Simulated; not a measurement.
Share of the 300 K lattice thermal conductivity of PbS in the rock salt structure carried by phonons below a frequency (relaxation-time populations, PBE functional, plane-wave PAW; third-order constants from a 54-atom supercell out to 6.4 Å, harmonic mesh 6×6×6, k mesh 6×6×6, scattering mesh 15×15×15; their sum is 1.2 W/(m K)). These are populations in the relaxation-time approximation with three-phonon and isotope scattering only; the full solution with coherences gives 1.5 W/(m K) at 300 K. Spin-orbit coupling is not included. In this calculation the transverse optical mode at Γ lies at only 0.42 THz, far softer than measured, so the shares describe this calculation and may differ from those of real PbS.

```json
[
 {"ν (THz)": "0.5", "share (%)": "5"},
 {"ν (THz)": "0.9", "share (%)": "16"},
 {"ν (THz)": "1.3", "share (%)": "28"},
 {"ν (THz)": "1.7", "share (%)": "35"},
 {"ν (THz)": "2.1", "share (%)": "39"},
 {"ν (THz)": "2.5", "share (%)": "44"},
 {"ν (THz)": "2.9", "share (%)": "49"},
 {"ν (THz)": "3.3", "share (%)": "60"},
 {"ν (THz)": "3.7", "share (%)": "69"},
 {"ν (THz)": "4.1", "share (%)": "78"},
 {"ν (THz)": "4.5", "share (%)": "86"},
 {"ν (THz)": "4.9", "share (%)": "92"},
 {"ν (THz)": "5.3", "share (%)": "94"},
 {"ν (THz)": "5.7", "share (%)": "96"},
 {"ν (THz)": "6.1", "share (%)": "98"},
 {"ν (THz)": "6.5", "share (%)": "99"}
]
```

Q: Below which frequency is half of the heat carried, and what fraction of the spectrum's width is that?

A: About 3.0 THz, which is 44 % of the highest frequency, 6.8 THz.
